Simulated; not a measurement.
CO on the 1x1 (100) surface of rock-salt TiC (cut with top plane C + Ti), one in a 2x2 cell: adsorption energies (eV for each) against CO(g) (plane waves, PAW). Structures relaxed with PBE; the other functionals are single points on them, with slab and gas at the same level. No dispersion, zero-point or thermal terms. Rows are starts at which the adsorbate stayed; left out, since it moved away, changed or didn't bind there, or the run didn't converge: bridge C-Ti (span 2.2 Å); hollow C-C-Ti-Ti.

Host crystal: rock-salt TiC, a metal or without a clear band gap (PBE).

Slab: 34 atoms, 6.6 Å thick at the start under the adsorbate (thin: gaps and levels are the slab's own); k 5x5x1, smearing 0.1 eV, dipole-corrected; 16 atoms held, the rest relaxed; each run with such symmetry as its start has; no spin, no spin-orbit, no U, no dispersion correction.

```tsv
site	PBE	RPBE	r2SCAN
top C	-1.36	-1.00	-1.40
top Ti	-0.59	-0.36	-0.64
```

RPBE moves the energies by 0.29 eV on average against PBE and puts 'top C' lowest, as PBE does. r2SCAN moves the energies by -0.05 eV on average against PBE and puts 'top C' lowest, as PBE does.

The program is a quantum-chemistry and plane-wave code.
